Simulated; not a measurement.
# SiC, thickness series

Start from SiC in the zinc blende structure (space group F-43m, No. 216).

```
SiC
1.0
    0.00000     2.18988     2.18988
    2.18988     0.00000     2.18988
    2.18988     2.18988     0.00000
C Si
1 1
Cartesian
  3.28482   3.28482   3.28482
  0.00000   0.00000   0.00000
```

Cartesian axes are those of the cell as printed.

Free-standing slabs (2 atom(s) a layer) normal to [110] with 15 Å of vacuum; in-plane cell held at bulk.

Method: DFT with PBE, PAW potentials and a 420 eV plane-wave cutoff, scalar-relativistic without spin-orbit coupling.

Notes on the quantities. excess energy per area of both faces: slab less bulk energy over the cell's area: twice a surface energy; uncertain by up to 0.2 J/m².

```csv
case,thickness between the outermost nuclei,band gap,shortest interatomic distance,excess energy per area of both faces
base,–,1.37 eV,1.896 Å,–
1 layer,–,zero,1.681 Å,–
2 layers,1.47 Å,…,…,…
3 layers,3.13 Å,zero,1.787 Å,6.1 J/m²
4 layers,4.63 Å,0.67 eV,1.787 Å,5.70 J/m²
5 layers,6.19 Å,zero,1.783 Å,5.9 J/m²
6 layers,7.72 Å,0.46 eV,1.784 Å,5.79 J/m²
7 layers,9.28 Å,zero,1.783 Å,5.8 J/m²
```

### Question
Some entries are withheld; estimate them.

### Answer

- 2 layers, band gap: 2.24 eV
- 2 layers, shortest interatomic distance: 1.762 Å
- 2 layers, excess energy per area of both faces: 4.04 J/m²

Slab and bulk use different k-meshes, which limits the precision of the excess energy. Whether these cells are dynamically stable was not tested. The final runs are not spin-polarised. Gaps under 0.05 eV, about the width of the smearing, are given as zero. A zero or small gap of SiC can be the functional's error rather than a property of the material.
